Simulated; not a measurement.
Here is the system:

```xyz
2
Lattice="4.4549 0.0000 0.0000 0.0000 4.4549 0.0000 2.2275 -2.2275 3.2404" Properties=species:S:1:pos:R:3 pbc="T T T"
Ba     0.0000     0.0000     0.0000
S      2.2275     2.2275     0.0000
```

No spin polarisation.

Computed with PBE/PAW, no SOC. Γ-centred 9×9×9 mesh, Fermi–Dirac width 0.05 eV.

Task: What smallest direct gap does the calculation give?

Result: 2.24 eV.

Task: Estimate the gap character.

Result: Indirect, Γ → X.

Task: Estimate the band gap.

Result: 2.15 eV.

Task: Predict the space group.

Result: I4/mmm (No. 139).

The cells carry an imposed strain or load. Whether these cells are dynamically stable was not tested. The cell was made from BaS in the rock salt structure (space group Fm-3m, No. 225) by this change: biaxial strain −2.00 %, plane normal [001], relaxed out of plane.
